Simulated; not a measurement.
Band offset of BN/BeO (11-20) on BN by the potential line-up, from a (11-20) superlattice of 7 layers of BN and 7 of BeO (both in the wurtzite type), in-plane lattice that of BN; the cell holds B14N14Be14O14 (BN held in this type, which need not be the stable form). Offsets are the edge of BeO less that of BN.

These are PBE (plane waves to 420 eV, PAW) values and carry that method's errors. Spin–orbit coupling is left out; PBE gaps are too small against experiment. Its k-point mesh 6×6×2, Fermi–Dirac width 0.01 eV.

```tsv
quantity (eV)	BN	BeO
valence edge over the bulk's mean potential (PBE)	9.060	4.677
conduction edge over the same (PBE)	14.288	12.636
```

In the superlattice the mean electrostatic potential energy in BeO lies +1.859 eV against that in BN (PBE).

Question: Work out the offsets and the type of alignment.

Answer: Valence: 4.677 − (9.060) + (+1.859) = -2.524 eV. Conduction: 12.636 − (14.288) + (+1.859) = +0.207 eV. The junction is type I (straddling).
